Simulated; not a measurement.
## Hypothetical Fm-3m WGe2: Ge → Os

Base system: WGe2 (space group Fm-3m, No. 225; a = 6.1270 Å; a hypothetical phase, not in the database extracts checked).

Now apply this change: Os takes the place of Ge on all its sites; the structure is relaxed again.

The values are results of PBE (PAW; 420 eV plane waves; without spin-orbit coupling), earlier PAW set, not measurements. k-mesh 14×14×14 (Γ-centred); smearing 0.05 eV (Fermi–Dirac), for the changed cell.

The volume per atom falls by 1.48 Å³ to 17.69 Å³ and the density grows by 8.154 g/cm³ (9.50 g/cm³ → 17.66 g/cm³). The lattice parameter a falls by 16.2 pm, from 612.7 pm to 596.5 pm and the space group stays Fm-3m (No. 225). The shortest interatomic distance falls by 7.0 pm (265.3 pm → 258.3 pm) and the band gap is still zero.

Whether these cells are dynamically stable was not tested. As relaxed here, Os2W is a hypothetical phase, not in the database extracts checked. All final runs are without spin polarisation. WGe2 has a high density of states at the Fermi level and may be magnetic at this level.
